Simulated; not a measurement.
Worked example: self-consistent single point of HfB2 (P6mm, 3 atoms in the cell) in the unnamed code.

Level of theory: PBE, PAW files (plane waves; the unnamed code).

```
HfB2
1.0
    1.57471    -2.72748     0.00000
    1.57471     2.72748     0.00000
    0.00000     0.00000     3.49044
Hf B
1 2
Direct
  0.00000   0.00000   0.01432
  0.33333   0.66667   0.50000
  0.66667   0.33333   0.50000
```

Reference input (self-consistent single point, DFT, PBE, plane waves, PAW files): basis.ecutwfc = 420 eV; kpoints.mp_grid.grid = 12 12 10; hamiltonian.xc = pbe; hamiltonian.pseudopotentials = {kind: paw} (the program's default PAW files); scf.occupations.method = gaussian; scf.occupations.width = 0.1 eV. This run's input differs from it in these lines:

Unnamed-code input:
```diff
@@ -13,3 +13,3 @@
   mp_grid:
-    grid: [12, 12, 10]
+    grid: [8, 8, 6]
 hamiltonian:
```

Log, with long lists cut:

```
SCF iter   1: F=—  HF=-16037.722148 eV  |F-HF|=—  |Δ(HF+E_count)|=         —  Δρ=6.67e-2  dr2=2.17e0  ethr=3.10e-3  ⟨swp⟩=4.5  Hψ=3221  notcnv=0
all-band conjugate gradients solve this SCF's bands
preconditioner: auto → none
SCF iter   2: F=—  HF=-16037.153633 eV  |F-HF|=—  |Δ(HF+E_count)|=   5.69e-1  Δρ=2.72e-2  dr2=3.39e-1  ethr=3.10e-3  ⟨swp⟩=3.0  Hψ=1926  notcnv=0  defer=1
   [... lines left out ...]
SCF iter   5: F=—  HF=-16037.039902 eV  |F-HF|=—  |Δ(HF+E_count)|=   4.12e-4  Δρ=5.21e-4  dr2=4.06e-5  ethr=5.02e-6  ⟨swp⟩=2.6  Hψ=1478  notcnv=0  defer=1
SCF iter   6: F=—  HF=-16037.039904 eV  |F-HF|=—  |Δ(HF+E_count)|=   2.92e-6  Δρ=1.15e-4  dr2=1.49e-6  ethr=1.27e-7  ⟨swp⟩=2.2  Hψ=1479  notcnv=0  defer=1
SCF iter   7: F=—  HF=-16037.039898 eV  |F-HF|=—  |Δ(HF+E_count)|=   6.13e-6  Δρ=2.56e-5  dr2=2.10e-7  ethr=3.13e-10  ⟨swp⟩=7.5  Hψ=4473  notcnv=0
SCF iter   8: F=-16037.039898 eV  HF=-16037.039898 eV  |F-HF|=1.26e-8  |Δ(HF+E_count)|=   7.21e-8  Δρ=6.73e-6  dr2=1.39e-8  ethr=3.13e-10  ⟨swp⟩=5.8  Hψ=3804  notcnv=0
SCF 1 converged in 8 iterations: F = -16037.039898 eV  dr2 = 1.39e-8
Free energy (F): -16037.039898 eV
Internal energy: -16037.038334 eV  (E = F + TS)
E sigma→0 (E₀):  -16037.039116 eV
Entropy (-TS):   -0.001564 eV (-0.521 meV/atom)
Fermi energy:    19.202463 eV
--- Forces (eV/Å), atoms counted from 1 ---
  atom   1  Hf    -0.00000000     0.00000000    -0.75749511
  atom   2  B     -0.00000000    -0.00000000     0.37876044
  atom   3  B     -0.00000000     0.00000000     0.37876044
--- Stress (GPa, compression-positive) ---
       -0.632816       0.000000      -0.000000
        0.000000      -0.632816       0.000000
        0.000000       0.000000      -0.593907
  P = ⅓ Tr σ = -0.6198 GPa (-6.198 kbar)
  The stress holds the Pulay correction. Without it, at fixed plane waves, as pw.x and ABINIT print it: P = -0.7567 GPa
```

The run converged in 8 iterations. Against the reference run the free energy rises by 1.3 meV/atom, the pressure moves little (-0.61 to -0.62 GPa) and the largest force hardly changes (0.756 to 0.757 eV/Å). The steady pressure hides shifts that cancel: the stress goes from -0.76 to -0.63 GPa in the plane and from -0.32 to -0.59 GPa along c, so the nearly isotropic stress in this log comes from the coarser mesh.

The starting cell has typed, rounded lattice constants, without a prior relaxation at this level. Its lattice was rescaled by up to half a per cent. One atom was moved a little off its site on purpose. The unnamed code's pressure includes its estimate of the finite-basis (Pulay) stress.
